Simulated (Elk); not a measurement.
Input and output of a self-consistent single point for Pb (Fm-3m, 1 atom in the cell) (Elk).

Level of theory: PBE, all-electron FP-LAPW, Elk's shipped species files, default APW+lo basis in Elk 10.2.4.

```xyz
1
Lattice="0.0000 2.4676 2.4676 2.4676 0.0000 2.4676 2.4676 2.4676 0.0000" Properties=species:S:1:pos:R:3 pbc="T T T"
Pb     0.0000     0.0000     0.0000
```

Reference input (self-consistent single point, DFT, PBE, all-electron FP-LAPW, Elk's shipped species files, default APW+lo basis): xctype = 20; swidth = 0.00367493 Ha; ngridk = 8 8 8; maxscl = 100. This run's input differs from it in these lines:

```diff
@@ -8,2 +8,8 @@
   0.00367493
+
+epspot
+  3.7e-16
+
+epsengy
+  3.7e-14
```

Log, with long lists cut:

```
│ Self-consistent loop started │
│ Loop number : 1 │
 total energy                :     -20934.8334976
│ Loop number : 2 │
 total energy                :     -20934.8327806
RMS change in Kohn-Sham potential (target) :   0.1849058875     (  0.3700000000E-15)
Absolute change in total energy (target)   :   0.7169807905E-03 (  0.3700000000E-13)
│ Loop number : 3 │
 total energy                :     -20934.2098843
RMS change in Kohn-Sham potential (target) :   0.1640684547     (  0.3700000000E-15)
Absolute change in total energy (target)   :   0.6230755200     (  0.3700000000E-13)
│ Loop number : 4 │
   [... lines left out ...]
Absolute change in total energy (target)   :   0.1863121724E-05 (  0.3700000000E-13)
│ Loop number : 98 │
 total energy                :     -20928.7942459
RMS change in Kohn-Sham potential (target) :   0.8367185218E-08 (  0.3700000000E-15)
Absolute change in total energy (target)   :   0.3502864274E-06 (  0.3700000000E-13)
│ Loop number : 99 │
 total energy                :     -20928.7942457
RMS change in Kohn-Sham potential (target) :   0.7252871742E-08 (  0.3700000000E-15)
Absolute change in total energy (target)   :   0.3314380592E-06 (  0.3700000000E-13)
│ Loop number : 100 │
Reached self-consistent loops maximum

Energies :
 Fermi                       :     0.229764094019
 total energy                :     -20928.7942457

Density of states at Fermi energy :    11.77952608
 (states/Hartree/unit cell)

Estimated indirect band gap :   0.9321922031E-02
 from k-point     14 to k-point     16
Estimated direct band gap   :   0.5601852823E-01
 at k-point     17

Charges :
 core                        :    68.00000000
 valence                     :    14.00000000
 interstitial                :    1.674157970
 muffin-tins (core leakage)
  species :    1 (Pb)
   atom    1                 :    80.32584203     (  0.1194378325E-02)
 total in muffin-tins        :    80.32584203
 total calculated charge     :    81.99894836
 total charge                :    82.00000000
 error                       :   0.1051636153E-02

│ Self-consistent loop stopped │
```

The run ended unconverged at its limit of 100 iterations, with the changes in potential and total energy still far above their very tight targets. Pb is a metal, and the estimated band gaps in the log are only spacings between levels on the finite k-mesh.

The starting cell has typed, rounded lattice constants, without a prior relaxation at this level. Its lattice was rescaled by up to half a per cent. Spin-orbit coupling is off. Values depend on the basis (sphere radii, cutoffs, local orbitals), which need not be converged.
